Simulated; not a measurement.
Consider PbF2 in the fluorite structure (space group Fm-3m, No. 225; a = 5.8987 Å). Axes: x, y, z lie along the cube axes.

Method: PBEsol/PAW, scalar-relativistic without spin-orbit coupling.

Before the change:

| Property | Result |
|---|---|
| Valley order | X along ⟨100⟩ 4.31 eV; L along ⟨111⟩ 4.93 eV; a point along ⟨110⟩, about 0.6 Å⁻¹ from Γ 5.30 eV |
| Shortest interatomic distance | 2.554 Å |

One thing is altered: tensor shear ε_xy = +0.29 % (engineering shear γ = 0.0058); the atoms relax in the strained cell.

Problem. Estimate the effect on the stress, valley order and shortest interatomic distance.

Solution. The stress (xx, yy, zz, yz, xz, xy; compression positive) comes out as (-0.01, -0.01, -0.01, 0.00, 0.00, -0.13) GPa; the valley order (the lowest conduction-band minima on the path, energy above the VBM, named in the base's zone) becomes X along [100] 4.31 eV; X along [001] 4.31 eV; L along [111] 4.92 eV; L along [1-11] 4.94 eV (base: X along ⟨100⟩ 4.31 eV; L along ⟨111⟩ 4.93 eV; a point along ⟨110⟩, about 0.6 Å⁻¹ from Γ 5.30 eV); the shortest interatomic distance drops by 0.003 Å to 2.551 Å.

With Pb present, leaving out spin-orbit coupling can change the band edges. The levels and masses belong to the bands next to the band gap. No phonon test of stability was made.
